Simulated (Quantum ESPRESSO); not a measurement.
Quantum ESPRESSO run on SnAu3 (P6_3/mmc, 8 atoms in the cell): self-consistent single point

Computed with PBEsol, GBRV 1.5 ultrasoft (PBESOL) pseudopotentials (plane waves; Quantum ESPRESSO).

Input:

```fortran
&CONTROL
   calculation = 'scf'
   prefix = 'SnAu3'
   outdir = './tmp/'
   pseudo_dir = './'
   tprnfor = .true.
   tstress = .true.
/
&SYSTEM
   ibrav = 0
   nat = 8
   ntyp = 2
   ecutwfc = 40
   ecutrho = 320
   occupations = 'smearing'
   smearing = 'gauss'
   degauss = 0.019992
/
&ELECTRONS
   conv_thr = 1.0d-10
   mixing_beta = 0.4
/
ATOMIC_SPECIES
Sn   118.7100  sn_pbesol_v1.4.uspp.F.UPF
Au   196.9666  au_pbesol_v1.uspp.F.UPF
CELL_PARAMETERS {bohr}
  11.0825631751     0.0000000000     0.0000000000
  -5.5412815875     9.5977812487     0.0000000000
   0.0000000000     0.0000000000     9.7190504316
ATOMIC_POSITIONS {angstrom}
Sn    0.0000000000    3.3859514080    3.8573250000
Sn    2.9323199353    1.6929757040    1.2857750000
Au    0.0000000000    1.6785346213    1.2857750000
Au    2.9323199353    3.4003924908    3.8573250000
Au    4.4109862475    0.8392673106    3.8573250000
Au   -1.4786663122    4.2396598014    1.2857750000
Au    1.4786663122    4.2396598014    1.2857750000
Au    1.4536536231    0.8392673106    3.8573250000
K_POINTS {automatic}
4 4 4  0 0 0
```

Log, with long lists cut:

```
     Message from routine setup:
     using ibrav=0 with symmetry is DISCOURAGED, use correct ibrav instead
     G-vector sticks info
     --------------------
     sticks:   dense  smooth     PW     G-vecs:    dense   smooth      PW
     Sum        2713    1369    379                99907    35415    5439

     bravais-lattice index     =            0
     lattice parameter (alat)  =      11.0826  a.u.
     unit-cell volume          =    1033.7961 (a.u.)^3
     number of atoms/cell      =            8
     number of atomic types    =            2
     number of electrons       =        94.00
     number of Kohn-Sham states=           56
     kinetic-energy cutoff     =      40.0000  Ry
     charge density cutoff     =     320.0000  Ry
     scf convergence threshold =      1.0E-10
     mixing beta               =       0.4000
     number of iterations used =            8  plain     mixing
     Exchange-correlation= SLA  PW   PSX  PSC
                           (   1   4  10   8   0   0   0)

     crystal axes: (cart. coord. in units of alat)
               a(1) = (   1.000000   0.000000   0.000000 )
               a(2) = (  -0.500000   0.866025   0.000000 )
               a(3) = (   0.000000   0.000000   0.876968 )

     reciprocal axes: (cart. coord. in units 2 pi/alat)
               b(1) = (  1.000000  0.577350 -0.000000 )
               b(2) = (  0.000000  1.154701  0.000000 )
               b(3) = (  0.000000 -0.000000  1.140293 )

     ./sn_pbesol_v1.4.uspp.F.UPF
     Pseudo is Ultrasoft + core correction, Zval = 14.0
     Using radial grid of  891 points,  6 beta functions with:
     Q(r) pseudized with  8 coefficients,  rinner =    1.350   1.350   1.350
                                                       1.350   1.350

     ./au_pbesol_v1.uspp.F.UPF
     Pseudo is Ultrasoft + core correction, Zval = 11.0
     Using radial grid of  985 points,  7 beta functions with:
     Q(r) pseudized with  6 coefficients,  rinner =    1.900   1.900   1.900
                                                       1.900   1.900   1.900
                                                       1.900

     atomic species   valence    mass     pseudopotential
     Sn               14.00   118.71000     Sn( 1.00)
     Au               11.00   196.96660     Au( 1.00)

     24 Sym. Ops., with inversion, found (12 have fractional translation)

   Cartesian axes

     site n.     atom                  positions (alat units)
         1        Sn     tau(   1) = (   0.0000000   0.5773503   0.6577258  )
         2        Sn     tau(   2) = (   0.5000000   0.2886751   0.2192419  )
         3        Au     tau(   3) = (   0.0000000   0.2862127   0.2192419  )
         4        Au     tau(   4) = (   0.5000000   0.5798127   0.6577258  )
         5        Au     tau(   5) = (   0.7521325   0.1431064   0.6577258  )
         6        Au     tau(   6) = (  -0.2521325   0.7229190   0.2192419  )
         7        Au     tau(   7) = (   0.2521325   0.7229190   0.2192419  )
         8        Au     tau(   8) = (   0.2478675   0.1431064   0.6577258  )

     number of k points=    12  Gaussian smearing, width (Ry)=  0.0200
                       cart. coord. in units 2pi/alat
        k(    1) = (   0.0000000   0.0000000   0.0000000), wk =   0.0312500
        k(    2) = (   0.0000000   0.0000000   0.2850732), wk =   0.0625000
        k(    3) = (   0.0000000   0.0000000  -0.5701464), wk =   0.0312500
   [... 9 lines left out ...]

     Dense  grid:    99907 G-vectors     FFT dimensions: (  64,  64,  60)

     Smooth grid:    35415 G-vectors     FFT dimensions: (  45,  45,  40)

     Initial potential from superposition of free atoms

     starting charge      91.9993, renormalised to      94.0000

     Self-consistent Calculation

     iteration #  1     ecut=    40.00 Ry     beta= 0.40
     Davidson diagonalization with overlap
     ethr =  1.00E-02,  avg # of iterations =  2.8

     total energy              =   -1005.78430858 Ry
     estimated scf accuracy    <       2.18078034 Ry

     iteration #  2     ecut=    40.00 Ry     beta= 0.40
     Davidson diagonalization with overlap
     ethr =  2.32E-03,  avg # of iterations =  2.0

     total energy              =   -1006.31269342 Ry
     estimated scf accuracy    <       0.18552145 Ry

     iteration #  3     ecut=    40.00 Ry     beta= 0.40
     Davidson diagonalization with overlap
     ethr =  1.97E-04,  avg # of iterations =  3.7

     total energy              =   -1006.34160635 Ry
     estimated scf accuracy    <       0.01429994 Ry

   [... 11 blocks of this kind left out ...]

     iteration # 15     ecut=    40.00 Ry     beta= 0.40
     Davidson diagonalization with overlap
     ethr =  3.52E-13,  avg # of iterations =  5.7

     total energy              =   -1006.34388810 Ry
     estimated scf accuracy    <          2.0E-10 Ry

     iteration # 16     ecut=    40.00 Ry     beta= 0.40
     Davidson diagonalization with overlap
     ethr =  2.09E-13,  avg # of iterations =  3.3

     End of self-consistent calculation

          k = 0.0000 0.0000 0.0000 (  4423 PWs)   bands (ev):

    -7.3154  -7.3058  -7.2905  -7.2905  -7.2730  -7.2730  -7.2699  -7.2699
    -7.2669  -7.2669   3.4058   5.5817   7.7028   7.7358   7.9872   8.1280
     8.1280   8.3139   8.3139   8.9741   8.9741   9.3364   9.4984   9.6707
     9.6707   9.7385   9.7385   9.7406   9.7406   9.7706  10.5576  10.5576
    10.6868  10.6868  11.0185  11.0185  11.0828  11.0828  11.2271  11.6654
    11.9725  12.0842  12.2742  12.4344  12.9481  12.9481  13.6852  13.8713
    13.8713  16.6811  16.6811  16.7063  16.7228  18.0009  18.8608  18.8608

          k = 0.0000 0.0000 0.2851 (  4376 PWs)   bands (ev):

    -7.3133  -7.3064  -7.2906  -7.2906  -7.2797  -7.2797  -7.2659  -7.2659
    -7.2652  -7.2652   3.7728   5.3827   7.4522   7.4565   8.1538   8.1538
     8.3757   8.3757   8.4446   8.7877   8.9399   8.9399   8.9766   8.9766
     9.8351   9.9993  10.0635  10.0635  10.1609  10.4903  10.4903  10.5290
    10.5290  10.7982  10.7982  11.0442  11.0442  11.2707  11.2707  11.3197
    11.9956  12.0697  12.4517  12.4517  12.4838  12.6752  13.5713  13.5713
    14.4154  16.0608  16.3147  16.3147  16.8548  16.8548  16.9632  19.6180

   [... 10 blocks of this kind left out ...]

     the Fermi energy is    14.3439 ev

!    total energy              =   -1006.34388810 Ry
     estimated scf accuracy    <          1.5E-12 Ry
     smearing contrib. (-TS)   =      -0.01224848 Ry
     internal energy E=F+TS    =   -1006.33163962 Ry

     The total energy is F=E-TS. E is the sum of the following terms:
     one-electron contribution =     -36.09109847 Ry
     hartree contribution      =     121.05648585 Ry
     xc contribution           =    -456.91375675 Ry
     ewald contribution        =    -634.38327025 Ry

     convergence has been achieved in  16 iterations

     Forces acting on atoms (cartesian axes, Ry/au):

     atom    1 type  1   force =     0.00000000   -0.00000000    0.00000000
     atom    2 type  1   force =     0.00000000    0.00000000    0.00000000
     atom    3 type  2   force =     0.00000000   -0.00134622   -0.00000000
     atom    4 type  2   force =    -0.00000000    0.00134622    0.00000000
     atom    5 type  2   force =     0.00116586   -0.00067311    0.00000000
     atom    6 type  2   force =    -0.00116586    0.00067311    0.00000000
     atom    7 type  2   force =     0.00116586    0.00067311    0.00000000
     atom    8 type  2   force =    -0.00116586   -0.00067311    0.00000000

     Total force =     0.003298     Total SCF correction =     0.000007

          total   stress  (Ry/bohr**3)                   (kbar)     P=      -35.91
  -0.00030499   0.00000000   0.00000000          -44.86        0.00        0.00
   0.00000000  -0.00030499   0.00000000            0.00      -44.86        0.00
   0.00000000   0.00000000  -0.00012240            0.00        0.00      -18.00

   JOB DONE.
```

The run converged in 16 iterations.

The starting cell comes from a database of computed structures (which also holds hypothetical and non-ambient phases and stackings), without a prior relaxation at this level. With a pressure of about -4 GPa the cell is away from its equilibrium volume at this level.

Cost on one core of a shared machine: roughly 3 min.
